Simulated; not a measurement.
The reference is Ag in the fcc (Cu type) structure (space group Fm-3m, No. 225; a = 4.149 Å; relaxed with 0.1 eV smearing). Axes: x, y, z lie along the cube axes.

(Cell as relaxed with PBE.)

Levels (PAW, earlier PAW set): PBE (420 eV, no SOC); PBEsol (420 eV, no spin-orbit coupling).

Each level relaxes its own structure.

```
base                      PBE    PBEsol
-------------------  --------  --------
volume per atom      17.85 Å³  16.66 Å³
lattice parameter a   4.149 Å   4.054 Å
band gap                 zero      zero
```

It is then changed as follows: the cell is stretched by 0.99 % along x with no lateral relaxation, atoms relaxed at fixed cell.

```tsv
quantity	PBE	PBEsol
stress (xx, yy, zz, yz, xz, xy; compression positive)	(-1.1, -0.8, -0.8, 0.0, 0.0, 0.0) GPa	(withheld)
shortest interatomic distance	2.934 Å	(withheld)
energy relative to the base (free energy F)	+0.6 meV/atom	(withheld)
```

Problem. Predict the PBEsol column.

Solution. 
- stress (xx, yy, zz, yz, xz, xy; compression positive), PBEsol: (-1.4, -1.0, -1.0, 0.0, 0.0, 0.0) GPa
- shortest interatomic distance, PBEsol: 2.867 Å
- energy relative to the base (free energy F), PBEsol: +0.7 meV/atom

PBE's shortest interatomic distance lies 0.067 Å above PBEsol's (2.3 %). Neither level is exact; PBEsol is the comparison here, not a measurement.

The cells carry an imposed strain or load. No phonon test of stability was made.
